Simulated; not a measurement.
ScF3 (Pm-3m), PBEsol, rigid bands: N_v = 1.85e21 cm⁻³ at 300 K and a hole conductivity mass of 4.03 mₑ.

Problem. For 1e17 holes per cm³ at 300 K, place the Fermi level, estimate the Seebeck coefficient of a parabolic band with constant τ, and give mobility and conductivity for τ = 10 fs.

Solution. The level lies k_BT ln(N_v/p) = 0.254 eV above the valence-band maximum. S ≈ +(k_B/e)[ln(N_v/p) + 5/2] = 1062 μV/K, against 1020 μV/K from the full bands (mean over directions). μ = eτ/m = 4.36 cm²/(V·s) and σ = peμ = 0.0699 S/cm. τ is assumed, not computed.

Band transport and this doping are assumed; polarons and phonon drag are left out. Spin-orbit coupling is left out; where it splits the top of the valence band, N_v and the p-type Seebeck coefficient come out somewhat high without it.

Formula and space group known from diffraction (Crystallography Open Database), not checked to be the room-temperature form: ScF3 (Pm-3m).
